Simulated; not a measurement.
## SiS2, response to strain

The parent structure is SiS2 (space group Ibam, No. 72; a = 5.803 Å, b = 9.892 Å, c = 5.546 Å; made of chains). Axes: x, y, z lie along a, b, c of the conventional cell.

Strains are applied to the cell and any free atomic positions relax; under biaxial strain the out-of-plane vector relaxes too; under stress the whole cell relaxes.

Method: r2SCAN, PAW, cutoff 500 eV, no spin-orbit coupling.

Notes on the quantities. energy relative to the base: free energy F; pressure: mean of the normal stresses, compression positive.

```csv
case,band gap,energy relative to the base,pressure
base,3.31 eV,0 meV/atom,0.0 GPa
"biaxial strain −3.58 %, plane normal [001], relaxed out of plane",–,+3.4 meV/atom,0.4 GPa
"biaxial strain −0.89 %, plane normal [001], relaxed out of plane",3.28 eV,+0.2 meV/atom,0.08 GPa
isotropic strain +5.36 %,3.52 eV,+34 meV/atom,-2.20 GPa
uniaxial strain ε_xx = −4.71 %,3.20 eV,+1.6 meV/atom,0.24 GPa
uniaxial strain ε_zz = −1.13 %,3.28 eV,+1.3 meV/atom,0.49 GPa
uniaxial strain ε_zz = +1.46 %,3.33 eV,+2.2 meV/atom,-0.62 GPa
"uniaxial stress, 8 GPa compression along z",3.12 eV,+41 meV/atom,–
```

A biaxial case was relaxed in a doubled cell and then solved in the primitive one. Stability under load was not tested beyond the relaxation. The final runs are not spin-polarised. No dispersion term is included, though the crystal is made of layers, chains or molecules, so its spacings can come out too wide.
